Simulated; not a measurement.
Take Mg₂Sn (space group Fm-3m, No. 225; a = 6.664 Å; relaxed with 0.1 eV smearing) as the base.

Structures relaxed with Kohn–Sham DFT with the LDA functional, run with PAW and 420 eV plane waves, no spin-orbit coupling.

Base:

Simulated powder pattern, Co Kα, λ = 1.79026 Å (kinematic, ideal powder, no thermal factors, no anomalous dispersion; the 10 strongest lines at most, above 2 %, up to 2θ = 90°):

| 2θ (°) | I/Imax (%) | hkl |
|---|---|---|
| 26.91 | 100 | (111) |
| 31.17 | 16 | (200) |
| 44.66 | 80 | (220) |
| 52.91 | 48 | (311) |
| 55.46 | 4.5 | (222) |
| 65.00 | 13 | (400) |
| 71.68 | 20 | (331) |
| 73.84 | 6.0 | (420) |
| 82.30 | 28 | (422) |
| 88.53 | 16 | (511) |

The change: an isotropic linear strain of −2.50 %, atoms relaxed at fixed cell.

Task: How do the reflections move or split?

Result: 
Simulated powder pattern, Co Kα, λ = 1.79026 Å (kinematic, ideal powder, no thermal factors, no anomalous dispersion; the 10 strongest lines at most, above 2 %, up to 2θ = 90°):

| 2θ (°) | d (Å) | I/Imax (%) | hkl |
|---|---|---|---|
| 27.61 | 3.751 | 100 | (111) |
| 31.99 | 3.249 | 16 | (200) |
| 45.87 | 2.297 | 79 | (220) |
| 54.38 | 1.959 | 47 | (311) |
| 57.01 | 1.876 | 4.4 | (222) |
| 66.88 | 1.624 | 13 | (400) |
| 73.82 | 1.491 | 19 | (331) |
| 76.07 | 1.453 | 5.9 | (420) |
| 84.90 | 1.326 | 27 | (422) |

The indices refer to the base's conventional cell; one index is shown for lines that coincide.

No phonon test of stability was made.
